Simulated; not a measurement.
```xyz
24
Lattice="3.4162 0.0000 0.0000 0.0000 3.4162 0.0000 0.0000 0.0000 28.8165" Properties=species:S:1:pos:R:3 pbc="T T T"
Ca     0.0000     0.0000    -0.0476
O      1.7081     1.7081     0.0060
Ca     1.7081     1.7081     2.3944
O      0.0000     0.0000     2.3894
Ca     0.0000     0.0000     4.8060
O      1.7081     1.7081     4.8075
Ca     1.7081     1.7081     7.2218
O      0.0000     0.0000     7.2215
Ca     0.0000     0.0000     9.6367
O      1.7081     1.7081     9.6369
Ca     1.7081     1.7081    12.0518
O      0.0000     0.0000    12.0517
Ca     0.0000     0.0000    14.4668
O      1.7081     1.7081    14.4671
Ca     1.7081     1.7081    16.8826
O      0.0000     0.0000    16.8811
Ca     0.0000     0.0000    19.2942
O      1.7081     1.7081    19.2992
Ca     1.7081     1.7081    21.7362
O      0.0000     0.0000    21.6826
Cd     0.0000     0.0000    24.0841
O      1.7081     1.7081    24.0919
Cd     1.7081     1.7081    26.4211
O      0.0000     0.0000    26.4133
```

These are PBE (plane waves to 420 eV, PAW) values and carry that method's errors. Spin–orbit coupling is left out; PBE gaps are too small against experiment. Its k-point mesh 9×9×1, Fermi–Dirac width 0.01 eV.

Problem. This cell holds two materials in layers. Name them, and give its gap.

Solution. A (001) superlattice of 10 layers of CaO and 2 of CdO (both in the rock salt type), in-plane lattice that of CaO; the cell holds Ca10O12Cd2.
- strain of bulk CdO held on this lattice, in plane and along the normal = +1.33 %, then -1.41 %
- PBE gap of the superlattice over the mesh and listed points off it = 1.55 eV
